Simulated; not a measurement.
SiC under load (space group P6_3mc), the program with PBEsol with spin-orbit coupling, rigid bands. Condition of this run: hydrostatic pressure 10 GPa (the target of the relaxation). Band gap 2.05 eV, N_c = 1.07e19 cm⁻³ and N_v = 7.34e19 cm⁻³ at 300 K, conductivity masses along z (a = (3.03, 0.00, 0.00) Å; b = (-1.52, 2.63, 0.00) Å; c = (0.00, 0.00, 4.98) Å) of 0.259 mₑ (electrons) and 1.50 mₑ (holes). Take k_BT = 0.02585 eV.

Problem. Find the intrinsic carrier density and the intrinsic Fermi level.

Solution. n_i = √(N_c N_v) exp(−E_g/2k_BT) = 2.80e19 × exp(−39.65) = 1.7e2 cm⁻³. The level lies (k_BT/2) ln(N_v/N_c) = 25 meV from mid-gap (positive towards the conduction band). Each 0.1 eV added to the gap lowers n_i by a factor of 6.9.

Problem. What built-in voltage has an abrupt junction with N_A = 1e16 and N_D = 1e17 cm⁻³, all dopants ionised?

Solution. V_bi = E_g/e − (k_BT/e) ln(N_c N_v/(N_A N_D)) = 2.05 − 0.02585 × 13.57 = 1.70 V, for the computed gap.

Problem. What thermal injection velocity √(2k_BT/πm) limits a ballistic channel along the direction named?

Solution. 1.06e7 cm/s for electrons and 4.39e6 cm/s for holes, a ratio of √(m_h/m_e) = 2.41, for dilute carriers.

Rigid bands with the computed gap; masses take one relaxation time for all states.
